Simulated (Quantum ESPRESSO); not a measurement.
Output of a Quantum ESPRESSO run (abridged):

```
     Message from routine setup:
     using ibrav=0 with symmetry is DISCOURAGED, use correct ibrav instead
     G-vector sticks info
     --------------------
     sticks:   dense  smooth     PW     G-vecs:    dense   smooth      PW
     Sum         535     357    127                10611     5773    1219

     bravais-lattice index     =            0
     lattice parameter (alat)  =       7.4339  a.u.
     unit-cell volume          =     260.5012 (a.u.)^3
     number of atoms/cell      =            2
     number of atomic types    =            1
     number of electrons       =         8.00
     number of Kohn-Sham states=            8
     kinetic-energy cutoff     =      30.0000  Ry
     charge density cutoff     =     180.0000  Ry
     scf convergence threshold =      1.0E-10
     mixing beta               =       0.7000
     number of iterations used =            8  plain     mixing
     Exchange-correlation= LDA
                           (   1   1   0   0   0   0   0)

     crystal axes: (cart. coord. in units of alat)
               a(1) = (  -0.637643   0.677233   0.367105 )
               a(2) = (   0.637643  -0.677233   0.367105 )
               a(3) = (   0.637643   0.677233  -0.367105 )

     reciprocal axes: (cart. coord. in units 2 pi/alat)
               b(1) = (  0.000000  0.738298  1.362006 )
               b(2) = (  0.784138  0.000000  1.362006 )
               b(3) = (  0.784138  0.738298  0.000000 )

     ./Ge.pz-n-rrkjus_psl.1.0.0.UPF
     Pseudo is Ultrasoft + core correction, Zval =  4.0
     Using radial grid of 1207 points,  4 beta functions with:
     Q(r) pseudized with 0 coefficients

     atomic species   valence    mass     pseudopotential
     Ge                4.00    72.63000     Ge( 1.00)

      8 Sym. Ops., with inversion, found ( 4 have fractional translation)

   Cartesian axes

     site n.     atom                  positions (alat units)
         1        Ge     tau(   1) = (   0.6376432  -0.3386166   0.3200719  )
         2        Ge     tau(   2) = (  -0.0000000   1.0158497   0.0470336  )

     number of k points=   216  Fermi-Dirac smearing, width (Ry)=  0.0073

     Number of k-points >= 100: set verbosity='high' to print them.

     Dense  grid:    10611 G-vectors     FFT dimensions: (  32,  32,  32)

     Smooth grid:     5773 G-vectors     FFT dimensions: (  30,  25,  30)

     Initial potential from superposition of free atoms

     starting charge       7.9988, renormalised to       8.0000

     Self-consistent Calculation

     iteration #  1     ecut=    30.00 Ry     beta= 0.70
     Davidson diagonalization with overlap
     ethr =  1.00E-02,  avg # of iterations =  2.8

     Threshold (ethr) on eigenvalues was too large:
     Diagonalizing with lowered threshold

     Davidson diagonalization with overlap
     ethr =  6.96E-05,  avg # of iterations =  3.4

     total energy              =     -23.72397725 Ry
     estimated scf accuracy    <       0.00544623 Ry

     iteration #  2     ecut=    30.00 Ry     beta= 0.70
     Davidson diagonalization with overlap
     ethr =  6.81E-05,  avg # of iterations =  1.0

     total energy              =     -23.72409890 Ry
     estimated scf accuracy    <       0.00034984 Ry

     iteration #  3     ecut=    30.00 Ry     beta= 0.70
     Davidson diagonalization with overlap
     ethr =  4.37E-06,  avg # of iterations =  1.7

     total energy              =     -23.72411001 Ry
     estimated scf accuracy    <       0.00000277 Ry

     iteration #  4     ecut=    30.00 Ry     beta= 0.70
     Davidson diagonalization with overlap
     ethr =  3.46E-08,  avg # of iterations =  2.0

     total energy              =     -23.72411065 Ry
     estimated scf accuracy    <       0.00000004 Ry

     iteration #  5     ecut=    30.00 Ry     beta= 0.70
     Davidson diagonalization with overlap
     ethr =  5.35E-10,  avg # of iterations =  2.1

     total energy              =     -23.72411065 Ry
     estimated scf accuracy    <          4.9E-10 Ry

     iteration #  6     ecut=    30.00 Ry     beta= 0.70
     Davidson diagonalization with overlap
     ethr =  6.16E-12,  avg # of iterations =  2.3

     End of self-consistent calculation

     Number of k-points >= 100: set verbosity='high' to print the bands.

     the Fermi energy is     6.9911 ev

!    total energy              =     -23.72411065 Ry
     estimated scf accuracy    <          1.5E-12 Ry
     smearing contrib. (-TS)   =      -0.00202304 Ry
     internal energy E=F+TS    =     -23.72208761 Ry

     The total energy is F=E-TS. E is the sum of the following terms:
     one-electron contribution =       7.28112193 Ry
     hartree contribution      =       0.29657398 Ry
     xc contribution           =     -13.25043522 Ry
     ewald contribution        =     -18.04934831 Ry

     convergence has been achieved in   6 iterations

     Forces acting on atoms (cartesian axes, Ry/au):

     atom    1 type  1   force =    -0.00000000    0.00000000   -0.00218906
     atom    2 type  1   force =     0.00000000    0.00000000    0.00218906

     Total force =     0.003096     Total SCF correction =     0.000000

          total   stress  (Ry/bohr**3)                   (kbar)     P=      -50.31
  -0.00028212   0.00000000  -0.00000000          -41.50        0.00       -0.00
   0.00000000  -0.00037271   0.00000000            0.00      -54.83        0.00
  -0.00000000   0.00000000  -0.00037125           -0.00        0.00      -54.61

   JOB DONE.
```

Reconstruct the input of this run.

Other spellings and defaults could give the same log, and not every line can be read from it. The input that was run (DFT, LDA (PZ), plane waves, PSlibrary ultrasoft (LDA) pseudopotentials):

```fortran
&CONTROL
   calculation = 'scf'
   prefix = 'run'
   outdir = './out'
   pseudo_dir = './'
   tprnfor = .true.
   tstress = .true.
/
&SYSTEM
   ibrav = 0
   nat = 2
   ntyp = 1
   ecutwfc = 30
   ecutrho = 180
   occupations = 'smearing'
   smearing = 'fermi-dirac'
   degauss = 0.0073499
/
&ELECTRONS
   conv_thr = 1e-10
/
ATOMIC_SPECIES
Ge    72.6300  Ge.pz-n-rrkjus_psl.1.0.0.UPF
ATOMIC_POSITIONS {crystal}
Ge    0.18594000    0.93594000    0.25000000
Ge    0.81406000    0.06406000    0.75000000
K_POINTS {automatic}
11 11 11  0 0 0
CELL_PARAMETERS {angstrom}
  -2.50837900     2.66411900     1.44413000
   2.50837900    -2.66411900     1.44413000
   2.50837900     2.66411900    -1.44413000
```

The starting cell comes from a database of computed structures (which also holds hypothetical and non-ambient phases and stackings), without a prior relaxation at this level. Its lattice was rescaled by up to half a per cent. With a pressure of about -5 GPa the cell is away from its equilibrium volume at this level.
